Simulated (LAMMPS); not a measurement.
Pressure dependence of liquid Cu at 1770 K, started from the melt.

Model: classical MD, pair style meam, file library.meam (library.meam-Cu), run in LAMMPS.

| P (GPa) | state | volume | coordination number | self-diffusion coefficient of Cu (not corrected for cell size) |
|---|---|---|---|---|
| 0 | liquid | 14.178 ± 0.009 Å³/atom | 11.3 (counted to 3.38 Å) | (5.4 ± 0.1) × 10^-5 cm²/s |
| 2 | liquid | 13.501 ± 0.007 Å³/atom | 10.6 (counted to 3.22 Å) | (4.48 ± 0.06) × 10^-5 cm²/s |
| 5 | liquid | 12.817 ± 0.002 Å³/atom | 13.5 (counted to 3.50 Å) | (3.5 ± 0.1) × 10^-5 cm²/s |

Caution: the potential MEAM library.meam-Cu is a first-neighbour MEAM set with a 4 Å cutoff, used here without a parameter file and away from the static properties it was fitted to.

Caution (rows 2; 5): a run this short can hold a crystal over, or a liquid under, the potential's own melting point, which these runs don't give.

Estimate the isothermal bulk modulus at zero pressure. A parabola P(ln V) through the three points gives −dP/d ln V = 33 GPa at zero pressure.

States go by the mean squared displacement: a species diffuses where it passes 1.5 Å², still rises and gives D over 1e-6 cm²/s; a crystal has left its structure where atoms lie 0.35 Å off their sites on average or a cubic box changes its shape by 3 %, or the axial ratios of another lie 8 % off the starting cell's, which the potential's own relaxation can also do.

Errors of D are the spread over four groups of atoms in one short run; a floor of about 5 %, a picked value, is safer.

The coordination numbers are counted to a different radius in each row, so their fall and rise is no trend with pressure; comparing them needs one common rule for the radius.

Errors shown are sampling errors alone.
